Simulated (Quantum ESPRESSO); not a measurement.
## Several settings converged on Br (Cm, 4 atoms in the cell)

```xyz
4
Lattice="2.2333 -3.3250 0.0000 2.2333 3.3250 0.0000 0.0000 0.0000 8.6938" Properties=species:S:1:pos:R:3 pbc="T T T"
Br     3.8457     0.0000     7.7788
Br     2.8541     0.0000     3.3819
Br     1.6124     0.0000     5.3119
Br     0.6209     0.0000     0.9650
```

Base method: PBE, GBRV 1.5 ultrasoft (PBE) pseudopotentials (plane waves; Quantum ESPRESSO).

Base settings: ecutwfc = 40 Ry; ecutrho = 200 Ry; occupations = smearing; smearing = fermi-dirac; degauss = 0.00147 Ry; potentials = {Br: br_pbe_v1.4.uspp.F.UPF}; K_POINTS = automatic 3 3 2 0 0 0; conv_thr = 1e-10 Ry; mixing_beta = 0.3.

The count of work is k-points × plane waves × bands × iterations; it is no time. Core times come from one kind of shared machine, to one figure; runs under 30 s give none.

**The k-point mesh**

The second cell is the first with its lattice scaled by 0.98.

Only quantities that move along the ladder and can be compared are tabulated.

| K_POINTS | free energy less the last step's (meV/atom) | energy of the compressed cell less the first (meV/atom) | pressure (GPa) | largest difference of a force vector from the last step's (eV/Å) | gap on the mesh (eV) | count of work / last | core time / last (rough) |
|---|---|---|---|---|---|---|---|
| automatic 2 2 1 0 0 0 | -16.43 | 48.33 | 2.83 | 0.183 | 1.877 | 0.0062 | – |
| automatic 3 3 2 0 0 0 | -0.86 | 49.67 | 2.94 | 0.017 | 1.881 | 0.015 | – |
| automatic 4 4 2 0 0 0 | 0.43 | 50.09 | 2.97 | 0.009 | 1.823 | 0.027 | – |
| automatic 5 5 3 0 0 0 | -0.01 | 49.99 | 2.96 | 0.001 | 1.882 | 0.050 | 0.05 |
| automatic 7 7 3 0 0 0 | -0.02 | 50.00 | 2.96 | 0.000 | 1.877 | 0.091 | 0.09 |
| automatic 9 9 4 0 0 0 | 0.00 | 50.01 | 2.96 | 0.000 | 1.834 | 0.20 | 0.2 |
| automatic 12 12 5 0 0 0 | 0.00 | 50.01 | 2.96 | 0.000 | 1.840 | 0.41 | 0.4 |
| automatic 14 14 6 0 0 0 | 0.00 | 50.01 | 2.96 | 0.000 | 1.795 | 0.67 | 0.6 |
| automatic 16 16 7 0 0 0 | 0.00 | 50.01 | 2.96 | 0.000 | 1.814 | 1.0 | 1 |

Coarsest K_POINTS that holds the pressure within 0.1 GPa of the last step, with all finer ones: automatic 3 3 2 0 0 0, at 0.015 of the last step's count of work; the step before is off by 0.13 GPa.

Coarsest K_POINTS that holds the forces within 0.005 eV/Å of the last step, with all finer ones: automatic 5 5 3 0 0 0, at 0.050 of the last step's count of work and about 0.05 of the last step's time; the step before is off by 0.009 eV/Å.

The gap on the mesh jumps up and down from mesh to mesh; it is no smooth measure of convergence.

**The SCF threshold**

The mesh stays at the base's, so the ladder's end is converged at best in this setting alone.

Only quantities that move along the ladder and can be compared are tabulated; the gap is left out on so coarse a mesh.

| conv_thr | pressure (GPa) | largest difference of a force vector from the last step's (eV/Å) | count of work / last |
|---|---|---|---|
| 0.0073 Ry | 3.16 | 0.068 | 0.20 |
| 0.00073 Ry | 3.16 | 0.068 | 0.20 |
| 7.3e-05 Ry | 2.88 | 0.006 | 0.33 |
| 7.3e-06 Ry | 2.91 | 0.004 | 0.40 |
| 7.3e-07 Ry | 2.95 | 0.001 | 0.47 |
| 7.3e-09 Ry | 2.94 | 0.000 | 0.60 |
| 1e-10 Ry | 2.94 | 0.000 | 0.80 |
| 7.3e-12 Ry | 2.94 | 0.000 | 0.87 |
| 7.3e-14 Ry | 2.94 | 0.000 | 1.0 |

Coarsest conv_thr that holds the forces within 0.005 eV/Å of the last step, with all finer ones: 7.3e-06 Ry, at 0.40 of the last step's count of work; the step before is off by 0.006 eV/Å.

Coarsest conv_thr that holds the pressure within 0.1 GPa of the last step, with all finer ones: 7.3e-05 Ry, at 0.33 of the last step's count of work; the step before is off by 0.22 GPa.

Two neighbours can agree and both be off: 0.0073 Ry and 0.00073 Ry differ by 0.00 GPa in the pressure, yet lie about 0.22 GPa from the last step.

On the base run: the starting cell has typed, rounded lattice constants, without a prior relaxation at this level. Its lattice was rescaled by up to half a per cent. One atom was moved a little off its site on purpose. In the base run, forces exceed 1 eV/Å. Another mesh or the band path of this cell gives a smaller gap, so this value is not converged in the mesh.
